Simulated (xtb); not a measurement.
xtb 6.7.1, GFN2-xTB: Ga(H)(Me)2(HOMe) (CO.[CH3][GaH][CH3]), 16 atoms. The geometry is a generated start, not checked to be a minimum at this level.

```json
{
 "run_flags": "--grad",
 "method": "GFN2-xTB",
 "--acc": "1 (default)",
 "--etemp (K)": "300 (default)",
 "basis_functions": "37",
 "valence_electrons": "32"
}
```

```xyz
16

Ga     0.7245    -0.7616     0.4466
H      1.9442    -1.2910    -0.4156
C      1.1919     0.6327     1.8482
H      1.8051     1.4465     1.4447
H      1.7574     0.1995     2.6797
H      0.2913     1.0833     2.2810
C     -0.9656    -1.8726     0.5213
H     -1.8210    -1.2618     0.8312
H     -0.8920    -2.6939     1.2408
H     -1.2098    -2.3184    -0.4474
C     -0.8299     1.2453    -1.7825
O      0.2736     0.5089    -1.2777
H     -0.7516     2.3036    -1.5224
H     -1.7215     0.8258    -1.3190
H     -0.9007     1.1337    -2.8680
H      1.1044     0.8199    -1.6609
```

One run each on 1 thread. Values of broydamp tried: 0.02, 0.05, 0.1, 0.2, 0.4 (default), 0.6, 0.8, 1.

Task: How does the count of SCC iterations change with broydamp, and where is it least?

Result: Fewest SCC iterations, within one of each other: 0.4 (default) with 11, 0.6 with 12, 0.8 with 12, 1 with 12. The count rises to 19 at 0.02. All converge to one solution.

```json
[
 {"broydamp": "0.02", "SCC iterations": "19", "end": "same solution"},
 {"broydamp": "0.05", "SCC iterations": "17", "end": "same solution"},
 {"broydamp": "0.1", "SCC iterations": "15", "end": "same solution"},
 {"broydamp": "0.2", "SCC iterations": "13", "end": "same solution"},
 {"broydamp": "0.4 (default)", "SCC iterations": "11", "end": "same solution"},
 {"broydamp": "0.6", "SCC iterations": "12", "end": "same solution"},
 {"broydamp": "0.8", "SCC iterations": "12", "end": "same solution"},
 {"broydamp": "1", "SCC iterations": "12", "end": "same solution"}
]
```
